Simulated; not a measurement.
Base system: TiB2 (space group P6/mmm, No. 191; a = 3.0173 Å, c = 3.1849 Å).

Now apply this change: full substitution B → C, then cell and atoms are relaxed.

Levels (PAW, earlier PAW set): PBEsol (420 eV, no SOC); r2SCAN (500 eV, scalar-relativistic without spin-orbit coupling).

The geometry is relaxed with PBEsol.

| Item | Value |
|---|---|
| PBEsol pressure | 0.0 GPa |

### Question
Predict the pressure from r2SCAN.

### Answer
The pressure goes from zero to 5.0 GPa.

Single points use the geometry relaxed with PBEsol. Their cutoffs differ, which shifts pressures a little. No phonon test of stability was made. As relaxed here, TiC2 is a hypothetical phase, not in the database extracts checked. All final runs are without spin polarisation. TiC2 keeps the space group P6/mmm and the flat honeycomb layers of the parent, but its cell is much longer along c (3.76 Å) and shorter along a (2.66 Å).
